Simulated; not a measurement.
Consider MoS₂ in the 2H-MoS2 type structure (space group P6_3/mmc, No. 194; a = 3.109 Å, c = 11.709 Å; layered, stacked along the Cartesian z axis).

Perturbation: a hydrostatic pressure of 3 GPa.

Levels (PAW): PBEsol-D3(BJ) (420 eV, scalar-relativistic without spin-orbit coupling); PBEsol+SOC (420 eV, spin-orbit coupling included).

The geometry is relaxed with PBEsol-D3(BJ).

- PBEsol-D3(BJ) hole mass: 1.3 mₑ along c, 0.42 mₑ across (at Γ)
- PBEsol-D3(BJ) band gap: 0.35 eV
- PBEsol-D3(BJ) smallest direct gap: 1.81 eV

With PBEsol+SOC at the same geometry, the hole mass remains 1.3 mₑ along c, 0.42 mₑ across (at Γ); the band gap stays 0.35 eV; the smallest direct gap falls by 0.06 eV, from 1.81 eV to 1.75 eV.

Single points use the geometry relaxed with PBEsol-D3(BJ). Differences between runs with and without spin-orbit coupling are approximate. Load acts through the strain it causes; cell and atoms are relaxed under it. Effective masses come from finite differences of ±0.01 Å⁻¹. Stability against distortions was not tested.
